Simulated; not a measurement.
## Ni2Ge, response to strain

The parent structure is Ni2Ge (space group P6_3/mmc, No. 194; a = 3.9801 Å, c = 5.0382 Å; non-magnetic; a cell from a computed database, its experimental status unchecked). Axes: x lies along a and z along c of the hexagonal cell.

Strains are applied to the cell and any free atomic positions relax; under biaxial strain the out-of-plane vector relaxes too; under stress the whole cell relaxes.

The values are results of Kohn–Sham DFT with the r2SCAN functional, run with PAW and 500 eV plane waves, no SOC, earlier PAW set, not measurements.

Notes on the quantities. pressure: mean of the normal stresses, compression positive.

```csv
variant,pressure,shortest interatomic distance,space group
base,0.0 GPa,2.298 Å,P6_3/mmc (No. 194)
"biaxial strain −3.62 %, plane normal [001], relaxed out of plane",12.1 GPa,2.215 Å,P6_3/mmc (No. 194)
"biaxial strain +1.53 %, plane normal [001], relaxed out of plane",-4.2 GPa,2.333 Å,P6_3/mmc (No. 194)
"biaxial strain +3.17 %, plane normal [001], relaxed out of plane",-8.0 GPa,2.371 Å,P6_3/mmc (No. 194)
isotropic strain −5.68 %,53.2 GPa,2.167 Å,P6_3/mmc (No. 194)
uniaxial strain ε_xx = +2.13 %,-4.1 GPa,2.311 Å,Cmcm (No. 63)
uniaxial strain ε_zz = −2.73 %,5.4 GPa,2.298 Å,P6_3/mmc (No. 194)
uniaxial strain ε_zz = +4.73 %,-6.9 GPa,2.298 Å,P6_3/mmc (No. 194)
"uniaxial stress, 5 GPa tension along x",–,2.287 Å,Cmcm (No. 63)
```

Without a gap, meshes like the base's 14×14×9 leave anisotropic stresses uncertain by several tenths of a GPa, and small strain energies with them. Stability under load was not tested beyond the relaxation. Seeded moments were not kept for the base. All final runs are without spin polarisation.
